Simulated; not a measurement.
For Si (model structure, started from the lonsdaleite type, P6₃/mmc, No. 194, 4 atoms in the cell), PBE (PAW) gives:

- lattice constant a = 3.851 Å
- c axis length = 6.366 Å
- cohesive energy = 4.55 eV/atom

**Question.** What does r²SCAN+rVV10 (plane waves, PAW) give for the same quantities?

**Answer.** 
- lattice constant a: 3.825 Å (drops by 0.7 %)
- lattice parameter c: 6.334 Å (drops by 0.5 %)
- cohesive energy: 4.80 eV/atom (increases by 0.25 eV/atom)

Changes are worked out from the printed values.

Unless a cell is named, each level is at its own relaxed cell (PBE 20.44, r²SCAN+rVV10 20.07 Å³/atom).

The program's density-functional and Hartree–Fock values are scalar-relativistic unless marked +SOC, with PAW data made under PBE.

A model structure was made by putting elements into a prototype or built by hand; it is no filed structure, need not be a known phase, and can be a saddle point held by its symmetry.
